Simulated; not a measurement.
**Migration barriers: S vacancy in MgS (Fm-3m), charge state +2**

Defect migration in MgS (Fm-3m): S vacancy, charge state +2. These are PBE, PAW (plane waves to 420 eV) values and carry that method's errors.

Settings: 64 host sites, the relaxed PBE lattice, the Γ point alone, smearing 0.01 eV, spin-restricted, no image-charge correction. Energies are static. The charge state is imposed; whether it is stable for some Fermi level was not computed. Forms of the defect that were not tried may lie lower.

Barriers: single points on a 2×2×2 k-point mesh shifted by half a step at the bands' geometries (they differ from the bands' own by up to 0.23 eV, and are uncertain by about as much).

| Route | Start site over the lowest site run (eV) | Hop (Å) | Forward barrier (eV) | Backward barrier (eV) | Neighbours at the start | Neighbours at the saddle | Saddle order | Forward, on the band's own sampling (eV) |
|---|---|---|---|---|---|---|---|---|
| one S atom jumps into the vacancy from a nearby S site | 0.00 | 3.51 | 1.77 | 1.77 | 2 Mg at 2.57, 2 Mg at 2.62, 2 Mg at 2.68 Å | 2 Mg at 2.27 Å | not checked, on a symmetry element | 1.55 |

Paths come from climbing-image nudged elastic band runs.  A band can be held on a symmetry element, so unchecked saddle points there may be too high.
